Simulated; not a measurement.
Spacing of the highest filled and lowest empty level at the zone centre in eight small model glasses of hand-chosen composition and density, fast-quenched (anions pushed apart in CHGNet runs), each at its PBE geometry, by PBE and by r2SCAN (plane waves, PAW). The cells are the first eight to finish that balance their formal charges, show no moments and no lower geometry on charging where those were tested, and have a gap at both levels; defect levels can set the spacings.

```csv
cell,quench by,pressure (GPa),levels at the gap,PBE (eV),"experiment, tabulated (eV)"
Ga28O42,CHGNet,0.1,localised at the filled edge,1.74,-
Al28O45Lu2,CHGNet,2.9,localised at the filled edge,3.55,-
Al28O43Sr,CHGNet,0.1,localised at the filled edge,3.44,-
In9Ga9Zn9O38Sn,CHGNet,2.2,localised at the filled edge,0.50,-
Al28O43Be,CHGNet,0.1,localised at the filled edge,3.12,-
In24O39W,CHGNet,0.1,localised at the filled edge,0.65,-
Hf18O38Ti,CHGNet,2.1,localised at both edges,3.01,-
Al28O45Mo,CHGNet,-1.0,localised at both edges,1.53,-
```

Question: What does r2SCAN give, and how does it move these values against PBE?

Answer: Ga28O42 2.28, Al28O45Lu2 4.20, Al28O43Sr 4.08, In9Ga9Zn9O38Sn 0.91, Al28O43Be 3.76, In24O39W 1.11, Hf18O38Ti 3.36, Al28O45Mo 1.79 eV. It raises them by +0.26 to +0.64 eV, +0.49 eV on average. A straight line through the eight gives r2SCAN = 1.07 × PBE +0.35 eV, with a scatter of 0.11 eV.
